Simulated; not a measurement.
For GaAs (Pa-3, No. 205, 16 atoms in the cell; start mp-15619; a measured phase of this formula has another space group), PBE-D3(BJ) (plane waves, PAW) gives:

| Property | Value |
|---|---|
| lattice constant a | 6.948 Å |
| cohesive energy | 3.35 eV/atom |

Question: What does r²SCAN+rVV10 (plane waves, PAW) give for the same quantities?

Answer: 
- lattice constant a: 6.931 Å (drops by 0.2 %)
- cohesive energy: 3.34 eV/atom (stays essentially unchanged)

Changes are worked out from the printed values.

Unless a cell is named, each level is at its own relaxed cell (PBE-D3(BJ) 20.96, r²SCAN+rVV10 20.81 Å³/atom).

Caveats: the relaxation could not lower the start's symmetry, so the cell can be a saddle point above a distorted one (PBE-D3(BJ), r²SCAN+rVV10). The program's density-functional and Hartree–Fock values are scalar-relativistic unless marked +SOC, with PAW data made under PBE.

A start named mp-… is a Materials Project structure, which need not be a measured phase.
